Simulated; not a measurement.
The reference is ZnF2 in the rutile structure (space group P4_2/mnm, No. 136; a = 4.717 Å, c = 3.129 Å). Axes: x, y, z lie along a, b, c of the conventional cell.

The values are results of plane-wave PAW DFT at the PBEsol level (unnamed code 420 eV), no spin-orbit coupling, not measurements.

Base values:

```
Quantity     Value
--------  --------
Pressure  0.00 GPa
```

Modification: the cell is compressed by 3.00 % along x with no lateral relaxation, atoms relaxed at fixed cell.

Problem. Estimate the effect on the energy relative to the base and pressure.

Solution. The energy grows by 4.0 meV/atom; the pressure (mean of the normal stresses, compression positive) goes from zero to 3.11 GPa.

The cells carry an imposed strain or load. No phonon test of stability was made.
